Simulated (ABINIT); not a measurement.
**Worked example: self-consistent single point of CaMg₇ (P-6m2, 8 atoms in the cell) in ABINIT**

Level of theory: PBEsol, norm-conserving pseudopotentials (PseudoDojo nc-sr-04 PBEsol standard) (plane waves; ABINIT).

Input as run:

```
# CaMg7, PseudoDojo nc-sr-04 PBEsol standard
pp_dirpath "./"
pseudos "Ca.upf, Mg.upf"
acell 6.7899911747 6.7899911747 5.3700720000 Angstrom
rprim
         1.0000000000    0.0000000308    0.0000000000
        -0.5000000267    0.8660253884    0.0000000000
         0.0000000000    0.0000000000    1.0000000000
natom 8
ntypat 2
znucl 20 12
typat 1 2 2 2 2 2 2 2
xred
         0.0000000000    0.0000000000    0.5000000000
         0.0046300000    0.5023150000    0.5000000000
         0.4976850000    0.9953700000    0.5000000000
         0.4976850000    0.5023150000    0.5000000000
         0.1702000000    0.3404000000    0.0000000000
         0.1702000000    0.8298000000    0.0000000000
         0.6596000000    0.8298000000    0.0000000000
         0.6666666667    0.3333333333    0.0000000000
ecut 1143 eV
occopt 3
tsmear 0.00367493
nband 51
kptopt 1
ngkpt 4 4 5
nshiftk 1
shiftk 0 0 0
nstep 100
tolvrs 1.0e-10
prtwf 0
prtden 0
enunit 1
```

The program printed (abridged):

```
 Symmetries : space group P-6 m 2 (#187); Bravais hP (primitive hexag.)

 -outvars: echo values of preprocessed input variables --------
            acell      1.2831223765E+01  1.2831223765E+01  1.0147965394E+01 Bohr
             ecut      4.20044789E+01 Hartree
           enunit           1
              ixc     -116133
         kptrlatt        4    0    0      0    4    0      0    0    5
          kptrlen      5.07398270E+01
            natom           8
            nband          51
            ngfft          80      80      60
             nkpt          12
            nstep         100
             nsym          12
           ntypat           2
           occopt           3
            rprim      1.0000000000E+00  3.0800000000E-08  0.0000000000E+00
                      -5.0000002670E-01  8.6602538840E-01  0.0000000000E+00
                       0.0000000000E+00  0.0000000000E+00  1.0000000000E+00
          spgroup         187
           tolvrs      1.00000000E-10
           tsmear      3.67493000E-03 Hartree
            typat      1  2  2  2  2  2  2  2
             xred      0.0000000000E+00  0.0000000000E+00  5.0000000000E-01
                       4.6300000000E-03  5.0231500000E-01  5.0000000000E-01
                       4.9768500000E-01  9.9537000000E-01  5.0000000000E-01
                       4.9768500000E-01  5.0231500000E-01  5.0000000000E-01
                       1.7020000000E-01  3.4040000000E-01  0.0000000000E+00
                       1.7020000000E-01  8.2980000000E-01  0.0000000000E+00
                       6.5960000000E-01  8.2980000000E-01  0.0000000000E+00
                       6.6666666667E-01  3.3333333333E-01  0.0000000000E+00
            znucl       20.00000   12.00000

== DATASET  1 ==================================================================

 Real(R)+Recip(G) space primitive vectors, cartesian coordinates (Bohr,Bohr^-1):
 R(1)= 12.8312238  0.0000004  0.0000000  G(1)=  0.0779349  0.0449957  0.0000000
 R(2)= -6.4156122 11.1121655  0.0000000  G(2)= -0.0000000  0.0899915  0.0000000
 R(3)=  0.0000000  0.0000000 10.1479654  G(3)=  0.0000000  0.0000000  0.0985419
 Unit cell volume ucvol=  1.4469242E+03 bohr^3
 Angles (23,13,12)=  9.00000000E+01  9.00000000E+01  1.20000000E+02 degrees

 getcut: wavevector=  0.0000  0.0000  0.0000  ngfft=  80  80  60
         ecut(hartree)=     42.004   => boxcut(ratio)=   2.02656

12 -116133 2 -1 1746                          pspcod,pspxc,lmax,lloc,mmax
     nproj     2     2     2

12 -116133 1 -1 1510                          pspcod,pspxc,lmax,lloc,mmax
     nproj     2     2     0

   6.13856011E+03                                ecore*ucvol(ha*bohr**3)

_setup2: Arith. and geom. avg. npw (full set) are   18811.938   18811.931

--- !BeginCycle
solver: {iscf: 7, nstep: 100, nline: 4, wfoptalg: 0, }
tolerances: {tolvrs: 1.00E-10, }
...

     iter   Etot(hartree)      deltaE(h)  residm     vres2
 ETOT  1  -453.33251775811    -4.533E+02 2.948E-01 3.377E+02
 ETOT  2  -453.77562146364    -4.431E-01 5.293E-03 6.647E+01
 ETOT  3  -453.78027749564    -4.656E-03 1.108E-03 2.265E+00
 ETOT  4  -453.78064183184    -3.643E-04 4.633E-04 1.399E-01
 ETOT  5  -453.78065141553    -9.584E-06 9.461E-04 2.071E-03
 ETOT  6  -453.78065153819    -1.227E-07 4.615E-04 4.283E-05
 ETOT  7  -453.78065154328    -5.088E-09 5.590E-04 3.064E-05
 ETOT  8  -453.78065154500    -1.727E-09 2.706E-04 2.315E-07
 ETOT  9  -453.78065154505    -4.900E-11 3.543E-04 1.843E-09
 ETOT 10  -453.78065154506    -8.072E-12 2.836E-04 8.146E-11

 At SCF step   10       vres2   =  8.15E-11 < tolvrs=  1.00E-10 =>converged.

 Cartesian components of stress tensor (hartree/bohr^3)
  sigma(1 1)=  8.23819158E-05  sigma(3 2)=  0.00000000E+00
  sigma(2 2)=  8.23819157E-05  sigma(3 1)=  0.00000000E+00
  sigma(3 3)=  8.33618298E-05  sigma(2 1)=  9.19545698E-14

 ----iterations are completed or convergence reached----

 reduced coordinates (array xred) for    8 atoms
       0.000000000000      0.000000000000      0.500000000000
       0.004630000000      0.502315000000      0.500000000000
       0.497685000000      0.995370000000      0.500000000000
       0.497685000000      0.502315000000      0.500000000000
       0.170200000000      0.340400000000      0.000000000000
       0.170200000000      0.829800000000      0.000000000000
       0.659600000000      0.829800000000      0.000000000000
       0.666666666667      0.333333333333      0.000000000000
 cartesian forces (eV/Angstrom) at end:
    1      0.00000000000000    -0.00000000000000    -0.00000000000000
    2      0.01871149372353     0.01080308670702    -0.00000000000000
    3      0.00000000066547    -0.02160617226026     0.00000000000000
    4     -0.01871149438900     0.01080308555325    -0.00000000000000
    5     -0.00000000294520     0.09562338273632    -0.00000000000000
    6      0.08281228011954    -0.04781168881502    -0.00000000000000
    7     -0.08281227717434    -0.04781169392130    -0.00000000000000
    8      0.00000000000000    -0.00000000000000    -0.00000000000000
 frms,max,avg= 3.4660240E-02 9.5623383E-02   0.000E+00  0.000E+00  0.000E+00 e/A
 length scales= 12.831223764893 12.831223764893 10.147965393877 bohr
              =  6.789991174700  6.789991174700  5.370072000000 angstroms
 Fermi (or HOMO) energy (eV) =   3.44948   Average Vxc (eV)=  -8.41920
 Eigenvalues (   eV  ) for nkpt=  12  k points:
 kpt#   1, nband= 51, wtk=  0.01250, kpt=  0.0000  0.0000  0.0000 (reduced coord)
 -72.57774  -72.32616  -72.32557  -72.32557  -72.29480  -72.29424  -72.29424  -39.52597
 -39.52597  -39.52552  -39.28988  -39.28503  -39.28422  -39.28422  -39.28296  -39.28296
 -39.27862  -39.27836  -39.27836  -39.26086  -39.25395  -39.25395  -39.24849  -39.24849
 -39.24840  -39.24833  -39.24833  -39.24668  -37.74893  -18.86640  -18.85153  -18.85153
  -2.67465    1.24437    1.24437    1.46826    1.69886    1.83154    1.83154    2.33935
   2.83756    4.84314    4.84314    5.73587    5.73587    6.05876    6.05876    6.27322
   6.48912    6.57805    6.86704
 prteigrs : prtvol=0 or 1, do not print more k-points.

--- !EnergyTerms
comment             : Components of total free energy in Hartree
kinetic             :  2.49976802733583E+02
hartree             :  1.65946178016079E+02
xc                  : -6.15862205350747E+01
Ewald energy        : -2.04175678526432E+02
psp_core            :  4.24248920400508E+00
local_psp           : -4.84670313024771E+02
non_local_psp       : -1.23509610590617E+02
internal            : -4.53776352723227E+02
'-kT*entropy'       : -4.29882183364744E-03
total_energy        : -4.53780651545060E+02
total_energy_eV     : -1.23479994974335E+04
band_energy         : -1.04170592895298E+02
...

-Cartesian components of stress tensor (GPa)         [Pressure= -2.4334E+00 GPa]
- sigma(1 1)=  2.42375924E+00  sigma(3 2)=  0.00000000E+00
- sigma(2 2)=  2.42375923E+00  sigma(3 1)=  0.00000000E+00
- sigma(3 3)=  2.45258929E+00  sigma(2 1)=  2.70539639E-09

 Calculation completed.
```

The run converged in 10 iterations.

The starting cell comes from a database of computed structures (which also holds hypothetical and non-ambient phases and stackings), without a prior relaxation at this level. Its lattice was rescaled by a random factor within 2.5 % of one.

Cost on one core of a shared machine: roughly 6 min.
